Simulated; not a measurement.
Start of a relaxation of ZrS2 on ZrS2 (ZrS2 octahedral (1T)):

```
CELL_PARAMETERS angstrom
      3.64892     0.00000     0.00000
     -1.82446     3.16006     0.00000
      0.00000     0.00000    26.90000
ATOMIC_POSITIONS crystal
  S  0.66667 0.33333 0.33457
  Zr 0.00000 0.00000 0.38848
  S  0.33333 0.66667 0.44238
  S  0.00000 0.00000 0.55762
  Zr 0.33333 0.66667 0.61152
  S  0.66667 0.33333 0.66543
```

These are PBE (plane waves to 420 eV, PAW) values and carry that method's errors. No spin–orbit coupling. Its k-point mesh 9×9×1, Fermi–Dirac width 0.01 eV. A dipole correction is on.

Without a dispersion term the force test is met over a range of spacings. Held fixed: the whole cell; free forces relaxed under 0.012 eV/Å.

Problem. What does it relax into, and how much energy is released?

Solution. The energy falls by 0.041 eV, and the end has space group P-3m1, which the start had and the run cannot lower; the largest move of an atom within the cell is 0.514 Å (S6).

```
CELL_PARAMETERS angstrom
      3.64892     0.00000     0.00000
     -1.82446     3.16006     0.00000
      0.00000     0.00000    26.90000
ATOMIC_POSITIONS crystal
  S  0.66667 0.33333 0.31545
  Zr 0.00000 0.00000 0.36991
  S  0.33333 0.66667 0.42438
  S  0.00000 0.00000 0.57562
  Zr 0.33333 0.66667 0.63009
  S  0.66667 0.33333 0.68455
```
